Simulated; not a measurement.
Polycrystal shear modulus of tetragonal perovskite PbTiO3 at several levels of theory

No measured value is used here.

```
level (code)     value (GPa)  cell (Å³/atom)
---------------  -----------  --------------
LDA            61.5           12.05
PBE            38.1           14.10
PBEsol         41.2           12.71
r²SCAN         44.0           13.25
HSE06          44.7           13.59
PBE0           45.1           13.54
```

Density-functional levels without +SOC have no spin–orbit coupling. Each level is taken at its own relaxed cell. Cutoffs differ between the levels. The program's density-functional and Hartree–Fock values are scalar-relativistic unless marked +SOC, with PAW data made under PBE.

The program is an electronic-structure code.
